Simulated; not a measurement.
BP under load (space group R3m), the program with PBEsol with spin-orbit coupling, rigid bands. Condition of this run: uniaxial stress along [111] of -1 GPa (compression positive) (the target of the relaxation). Band gap 1.10 eV, N_c = 4.08e19 cm⁻³ and N_v = 1.99e19 cm⁻³ at 300 K, conductivity masses of 0.329 mₑ (electrons) and 0.420 mₑ (holes). Take k_BT = 0.02585 eV.

A film of it is 5 nm thick. Estimate the confinement energies in an infinite well.

ħ²π²/(2m t²) = 0.376 eV·nm²/(m/mₑ × t²) gives 45.7 meV for electrons and 35.8 meV for holes, so the gap would widen to about 1.18 eV. Finite barriers and nonparabolic bands lower this, and with several valleys or bands the heaviest mass along the normal sets the lowest level, not this average.

What thermal injection velocity √(2k_BT/πm) limits a ballistic channel?

9.38e6 cm/s for electrons and 8.30e6 cm/s for holes, a ratio of √(m_h/m_e) = 1.13, for dilute carriers.

Find the intrinsic carrier density and the intrinsic Fermi level.

n_i = √(N_c N_v) exp(−E_g/2k_BT) = 2.85e19 × exp(−1.10/(2 × 0.02585)) = 1.6e10 cm⁻³. The level lies (k_BT/2) ln(N_v/N_c) = -9 meV from mid-gap (positive towards the conduction band). Each 0.1 eV added to the gap lowers n_i by a factor of 6.9.

Rigid bands with the computed gap, which PBEsol typically makes too small, so that n_i comes out too high; masses take one relaxation time for all states.
